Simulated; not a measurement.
# PtSe2 under a change: biaxial strain −3.00 %, plane normal [001], relaxed out of plane

Base system: PtSe2 in the CdI2 type structure (space group P-3m1, No. 164; a = 3.772 Å, c = 4.821 Å; layered; relaxed with 0.1 eV smearing). Axes: x lies along a and z along c of the hexagonal cell.

Now apply this change: compressive biaxial strain of 3.00 % in the plane normal to [001], as in epitaxy on a mismatched substrate; the out-of-plane cell vector and the atoms relax.

The values are results of plane-wave PAW DFT at the PBE-D3(BJ) level (unnamed code 420 eV), without spin-orbit coupling, not measurements. Settings: 18×18×12 k-points, 0.1 eV Fermi–Dirac smearing.

```csv
quantity,base,changed,shift
volume per atom,19.80 Å³,19.49 Å³,-0.317 Å³
"pressure (mean of the normal stresses, compression positive)",0.0 GPa,3.9 GPa,+3.9 GPa
band gap,zero,zero,–
out-of-plane strain,–,+4.58 %,–
ratio −ε⊥/ε∥,–,1.53,–
mean in-plane stress (compression positive),–,+5.9 GPa,–
```

Final structure (turned so that z lies along the plane normal):

```xyz
3
Lattice="3.6591 0.0000 0.0000 1.8295 3.1688 0.0000 0.0000 0.0000 5.0419" Properties=species:S:1:pos:R:3 pbc="T T T"
Pt     0.0000     0.0000     0.0000
Se     1.8295     1.0563     1.3453
Se     3.6591     2.1126     3.6967
```

Cost of the whole job for the changed cell (relaxation, final SCF and bands): about 2.1 core-minutes (a rough figure).

No phonon test of stability was made. All final runs are without spin polarisation. Bulk PtSe2 is a semimetal in experiment too, so the zero gap of the base cell is no artefact of the functional.
